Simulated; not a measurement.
System: interstitial Na in BaS (Fm-3m) (charge state +1). The step: Na hops directly from one interstitial site to the next, while the host atoms around it only give way; it moves 3.21 Å along (0.00, -0.50, 0.00) of the unit cell; the moving atom starts with neighbours 4 Ba at 3.10; 4 S at 2.67 Å and ends with 4 Ba at 3.10; 4 S at 2.67 Å. DFT values are from the program (plane-wave PAW, 420 eV unless said) in a cell of 64 host sites, spin-restricted, static, with no finite-size correction. The charge state is imposed; whether it is stable for some Fermi level was not computed. Sites that were not tried may lie lower. For the PBE band: the program found a first-order saddle point.

| Level | Forward barrier (eV) | Cost of the band or of the saddle's single point |
|---|---|---|
| CHGNet universal potential (has no charge state), its own band | 0.87 | - |
| PBE, the Γ point alone, band relaxed | 1.06 | about 26 core-minutes (a rough figure) |
| PBE, a 2×2×2 k-point mesh shifted by half a step, same geometries | 1.10 | roughly 5 core-minutes |
| r2SCAN at 500 eV, the Γ point alone, same geometries | ? | about 2.1 core-minutes (a rough figure) |

What belongs in the gaps?


- r2SCAN at 500 eV, the Γ point alone, same geometries, Forward barrier (eV): 1.20

The program is a code for electronic structure.
